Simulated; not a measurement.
Starting geometry of a relaxation of a model of amorphous Si32O66 on silicon (110), as a relaxation without the moments of this run left it. It is a model cell: composition and starting density were chosen by hand.

```xyz
170
Lattice="10.9400 0.0000 0.0000 0.0000 11.6036 0.0000 0.0000 0.0000 24.4460" Properties=species:S:1:pos:R:3 pbc="T T T"
Si     2.6247    11.4913     0.3104
Si     1.4679     1.9838     0.3310
Si     2.7835     3.8287     0.7510
Si     1.2664     5.5200     0.2780
Si     2.3935     7.6297     0.2472
Si     1.1367     9.6443     0.5237
Si     8.2254     0.4522     0.6932
Si     6.9316     2.3532     0.3364
Si     8.3966     4.1907     0.3001
Si     6.7133     5.7987     0.1125
Si     8.1040     7.6442     0.3346
Si     6.6184     9.4496     0.1533
Si     4.0517     0.0015     2.2312
Si     0.1439     1.9794     2.3243
Si     4.3129     3.8899     2.4321
Si    10.9174     5.7817     2.2592
Si     4.0284     7.6457     2.0857
Si    10.8815     9.6364     2.5028
Si     9.7095     0.0666     2.4350
Si     5.5397     1.8892     2.2761
Si     9.6194     3.8479     2.2976
Si     5.6003     5.8348     2.2207
Si     9.4994     7.7183     2.3035
Si     5.3538     9.6185     2.1379
Si     2.8316    11.5890     4.2799
Si     1.4860     1.9296     4.2677
Si     2.8434     3.8601     4.2762
Si     1.4315     5.7600     4.0995
Si     2.7673     7.6777     4.1116
Si     1.4451     9.6418     4.3320
Si     8.1412    11.5246     4.1984
Si     6.8447     1.8662     4.2323
Si     8.1660     3.8118     4.1567
Si     6.8351     5.7638     4.2519
Si     8.1891     7.6718     4.2576
Si     6.7762     9.5691     4.0728
Si     4.1870    11.5153     6.2563
Si     0.0014     1.8923     6.1157
Si     4.2043     3.8126     6.2215
Si     0.0063     5.6952     5.9450
Si     4.0905     7.5759     6.0829
Si     0.0138     9.5636     6.2314
Si     9.6184    11.5213     6.0389
Si     5.5663     1.8929     6.2299
Si     9.5530     3.8163     6.0505
Si     5.5568     5.7387     6.2557
Si     9.6154     7.6260     6.1665
Si     5.4677     9.5020     6.0473
Si     2.7286    11.4661     8.1343
Si     1.3501     1.8363     8.0700
Si     2.7180     3.7422     8.0262
Si     1.2181     5.5558     7.9317
Si     2.6435     7.4920     7.9900
Si     1.4186     9.5001     8.1203
Si     8.3952     0.2290     7.9989
Si     7.0193     2.1134     8.1494
Si     8.4257     4.0841     8.1369
Si     6.8831     5.8447     8.2861
Si     8.4876     7.5671     8.2658
Si     6.8145     9.2017     7.9836
Si     3.6772    11.4202    10.2581
Si     0.2422     2.5297    10.1069
Si     4.1303     3.7107     9.9354
Si     1.5587     6.9357    11.4120
Si     3.5514     7.2821    10.1637
Si     0.7201     8.7992    10.2557
Si     9.6983     0.7550    10.6112
Si     5.1542     1.5868     9.7511
Si    10.4433     4.8115     9.4894
Si     5.3584     5.6875    10.1984
Si     9.9248     7.0919    10.3323
Si     4.7631     9.3123    10.3461
Si     3.3979     0.7483    14.2536
Si     4.7459    10.6268    22.4546
Si     5.2086    10.0411    15.1700
Si     9.4714     8.2924    18.0126
Si     1.4991     5.0374    20.3912
Si     2.5808     7.1409    16.5191
Si     6.5370     3.5035    17.9186
Si     3.5340     9.6663    17.7223
Si     6.9164     2.1131    11.0449
Si     1.9437     7.7541    21.7535
Si     8.7822     5.5686    16.9735
Si     0.4363     5.9482    18.4268
Si     9.0855    10.3019    20.2152
Si     9.1557     5.3996    14.5596
Si     7.4537     0.0424    14.6621
Si     0.5337     3.1719    14.5889
Si    10.1428     8.8064    22.7305
Si     4.0935     3.1734    19.6856
Si    10.0089    10.9683    16.3713
Si     6.5930     4.5594    12.8253
Si     2.6334     0.6633    18.8479
Si     6.7362     9.3299    12.9237
Si     0.1142     4.1266    23.1155
Si     3.5623    10.0381    20.5551
Si     8.0189     1.5332    19.8769
Si     5.8895     1.8697    21.9124
Si     5.7357     2.5530    14.9650
Si     1.1254     0.1888    14.4083
Si    10.5573     0.7861    18.9759
Si     9.5585     7.8560    12.6511
Si    10.9031     9.8879    12.1845
Si     2.4678     2.8656    12.3300
O      6.0571     3.1698    16.4132
O     10.1261     4.1027    14.2287
O      7.3216     3.4685    11.8170
O      9.8249     0.4745    17.5490
O      7.5823     4.7378    17.7275
O      7.0047     1.6079    14.4633
O      5.6753     0.2559    21.9012
O      9.8369     9.4326    16.8920
O      5.9176     2.3541    23.4680
O      5.8321     9.3676    11.5980
O      4.1849    10.9051    14.2191
O      1.0036    10.5806    13.2775
O     10.0630    11.2264    11.7086
O     10.1624     5.0727    17.7398
O      7.9746     8.3094    12.7507
O      0.5774    11.0984    15.7841
O      3.3460     1.5638    12.8179
O      9.4288     4.2163    23.4066
O      5.8355     8.8668    14.2220
O      3.6946     1.8879    18.7515
O      7.7328     5.2239    13.7570
O      5.2621     3.9734    18.8497
O      7.9529    11.4859    20.0140
O     10.9286     9.8264    23.7469
O      1.6494     6.0220    17.3112
O      0.5663     2.5596    23.4793
O      9.2272     9.7157    21.7265
O      0.4900     4.3756    21.5246
O     10.5366    10.9819    19.8262
O      9.6183     1.9000    19.7360
O      9.8160     6.7881    13.9156
O      2.8785    11.1774    17.6406
O      2.3656     8.9584    20.7713
O     10.7704     7.4870    18.6243
O      8.1847     1.1544    11.1001
O      2.7396     4.0376    19.9675
O      0.3310     7.8752    21.9973
O      9.1788     7.7526    23.5009
O      7.3505     2.1664    21.2261
O      8.7049     9.0561    19.2341
O      4.3366     1.7354    15.1803
O      7.2167     2.1631    18.5933
O      2.8251    11.4905    20.2693
O      5.9236     5.6524    11.8115
O      7.6167    10.7762    24.3732
O      8.5171     7.1699    17.3020
O      5.6660     8.7649     9.0668
O      1.3057     2.3205    11.3410
O      8.9612    11.3885    15.1939
O      1.7790     3.6706    13.5771
O      0.2448     1.5686    14.1037
O      4.7069     2.6679    21.1223
O      6.4119    10.9957    15.7399
O      4.5403     9.4071    16.4825
O      5.5778     3.7301    13.8202
O      2.8714     7.8862    23.1035
O      4.3287     9.5849    19.1597
O      7.2790    10.7153     8.4137
O      9.6011     0.0649     9.1233
O      7.2769    10.8586    13.2359
O      2.2583     6.3187    21.0773
O      2.4491     8.4552    17.5755
O      3.6092    11.2880    23.4368
O      5.6338     9.5033    23.2586
O      1.1342     1.3059    18.7768
O      3.4212     3.8479    11.4548
```

Level of theory: PBE, scalar-relativistic without spin-orbit coupling (plane waves to 420 eV, PAW). Sampling: the zone centre alone; Fermi-Dirac width 0.01 eV; collinear spin, started from moments on atoms (at the end a net moment of 2.0 μB). The cell may change along c alone.

Neighbours within Si-Si 2.60 Å, Si-O 1.90 Å, O-O 1.58 Å count as bonded. Two cations that share two anions don't count as bonded, nor two that share one unless they lie closer than Si-Si 2.38 Å.

What does the relaxation do?

The energy falls by 0 meV/atom in 7 steps, and the largest force component goes from 1.24 to 0.024 eV/Å. The calculation finished and met its thresholds. The volume changes by +0.1 %, to 3105.6 Å³ (the energy change holds a step of up to some meV/atom where a fresh plane-wave basis is taken at the new cell). Stress components of up to 0.8 GPa stay. Mean coordination at one set of cut-offs (metal atoms count anions alone where O, N, F or Cl are present; crystal and film together): Si 3.90 to 3.90, O 2.00 to 2.00.

How do the atoms move (Å, apart from the cell's own change and a common shift)?


```tsv
atom	dx	dy	dz
Si3	0.07	0.00	-0.11
Si88	-0.02	0.00	-0.06
O155	0.00	0.00	0.04
Si15	-0.02	0.00	-0.02
Si2	0.01	0.02	0.01
O114	-0.01	0.00	0.01
Si104	0.01	-0.01	-0.01
O151	0.01	0.00	0.01
Si86	-0.01	0.01	0.00
Si100	0.00	-0.01	0.01
Si4	0.01	-0.01	0.00
O115	0.00	-0.01	0.01
Si81	0.00	0.01	-0.01
Si64	0.00	0.01	0.00
O154	0.01	-0.01	0.00
O118	0.00	0.00	-0.01
O152	-0.01	0.00	0.01
Si102	0.00	0.00	-0.01
Si16	0.01	0.00	-0.01
O121	-0.01	-0.01	0.00
O158	0.00	-0.01	0.01
Si75	0.00	-0.01	0.01
O117	0.00	0.01	0.00
O130	-0.01	0.00	0.01
O170	0.01	-0.01	0.00
Si27	0.01	0.00	-0.01
Si10	-0.01	0.00	-0.01
O162	0.00	0.01	-0.01
O106	0.00	0.01	0.01
O116	-0.01	0.01	0.00
Si68	0.00	0.00	-0.01
Si74	0.00	0.00	0.01
Si80	0.00	0.00	0.01
O153	0.00	0.00	0.01
Si1	-0.01	0.01	0.00
Si91	0.00	0.00	0.01
Si66	0.00	0.01	0.00
O120	0.00	-0.01	0.01
Si96	0.00	0.00	0.01
Si77	0.00	0.00	0.01
O109	0.00	-0.01	0.00
Si11	0.00	-0.01	0.01
Si95	0.00	0.00	0.01
Si63	0.00	0.00	-0.01
O164	0.00	0.00	0.01
O123	0.00	0.00	0.01
Si20	0.00	0.01	0.00
Si23	0.01	0.00	0.00
O138	0.00	-0.01	0.00
O161	0.00	0.00	0.01
Si101	0.00	0.00	0.01
Si103	0.00	0.00	-0.01
Si76	0.00	0.00	0.01
Si7	0.00	0.00	0.01
Si85	0.00	0.00	0.01
O166	0.00	0.00	0.01
O112	0.00	0.00	0.01
O125	0.00	0.00	0.00
Si71	0.00	0.00	-0.01
Si56	0.00	0.00	-0.01
Si61	0.00	0.00	-0.01
Si22	0.00	0.00	-0.01
Si9	0.00	0.01	0.00
Si79	0.00	-0.01	0.00
O135	0.00	0.00	-0.01
O110	0.00	0.00	0.01
Si78	0.00	0.00	0.01
Si12	0.00	0.00	0.01
Si62	0.00	0.00	-0.01
O149	0.00	0.00	0.01
Si59	0.00	0.00	-0.01
Si84	0.00	-0.01	0.00
Si87	0.00	0.00	0.00
Si73	0.00	0.00	0.00
O107	0.00	0.00	0.01
Si65	0.00	0.00	0.00
Si89	0.00	0.00	0.01
Si67	0.00	0.00	0.00
Si39	0.00	0.00	-0.01
O144	0.00	0.00	0.00
O122	0.00	0.00	0.00
O156	0.00	-0.01	0.00
O160	0.00	0.01	0.00
O157	0.00	0.00	0.01
Si94	0.00	0.00	0.00
O168	0.00	0.00	0.01
O136	0.00	0.00	0.00
O141	-0.01	0.00	0.00
Si82	0.00	0.00	0.00
O146	0.00	-0.01	0.00
Si5	0.00	0.00	0.00
O105	0.00	0.00	0.00
Si98	0.00	0.00	0.00
O133	0.00	0.00	0.00
Si93	0.00	0.00	0.01
O131	0.00	0.00	0.00
O150	0.00	0.00	0.00
Si54	0.00	0.00	-0.01
Si44	0.00	0.00	0.00
Si69	0.00	0.00	0.00
O167	0.00	0.00	0.01
Si90	0.00	0.00	0.01
Si8	0.00	0.00	0.00
Si49	0.00	0.00	0.00
O145	0.00	0.00	0.00
O111	0.00	0.00	0.00
Si55	0.00	0.00	0.00
Si53	0.00	0.00	0.00
O132	0.00	0.00	0.00
Si57	0.00	0.00	0.00
O124	0.00	0.00	0.00
Si92	0.00	0.00	0.00
Si31	0.00	0.00	0.00
Si41	0.00	0.00	0.00
Si37	0.00	0.00	0.00
O108	0.00	0.00	0.00
Si51	0.00	0.00	0.00
Si97	0.00	0.00	0.00
O137	0.00	0.00	0.00
Si34	0.00	0.00	0.00
O119	0.00	0.00	0.00
Si83	0.00	0.00	0.00
O142	0.00	0.00	0.00
Si46	0.00	0.00	0.00
Si58	0.00	0.00	0.00
O163	0.00	0.00	0.00
O113	0.00	0.00	0.00
Si43	0.00	0.00	0.00
Si32	0.00	0.00	0.00
Si29	0.00	0.00	0.00
O169	0.00	0.00	0.00
Si72	0.00	0.00	0.00
Si38	0.00	0.00	0.00
Si42	0.00	0.00	0.00
Si70	0.00	0.00	0.00
O165	0.00	0.00	0.00
Si36	0.00	0.00	0.00
Si40	0.00	0.00	0.00
O159	0.00	0.00	0.00
Si24	0.00	0.00	0.00
Si26	0.00	0.00	0.00
Si47	0.00	0.00	0.00
Si45	0.00	0.00	0.00
O140	0.00	0.00	0.00
O148	0.00	0.00	0.00
Si17	0.00	0.00	0.00
Si52	0.00	0.00	0.00
Si33	0.00	0.00	0.00
Si35	0.00	0.00	0.00
Si19	0.00	0.00	0.00
Si60	0.00	0.00	0.00
O127	0.00	0.00	0.00
Si14	0.00	0.00	0.00
O126	0.00	0.00	0.00
O143	0.00	0.00	0.00
Si25	0.00	0.00	0.00
O129	0.00	0.00	0.00
O134	0.00	0.00	0.00
O147	0.00	0.00	0.00
Si50	0.00	0.00	0.00
O139	0.00	0.00	0.00
Si99	0.00	0.00	0.00
Si28	0.00	0.00	0.00
Si30	0.00	0.00	0.00
Si13	0.00	0.00	0.00
Si6	0.00	0.00	0.00
Si48	0.00	0.00	0.00
Si21	0.00	0.00	0.00
O128	0.00	0.00	0.00
Si18	0.00	0.00	0.00
```
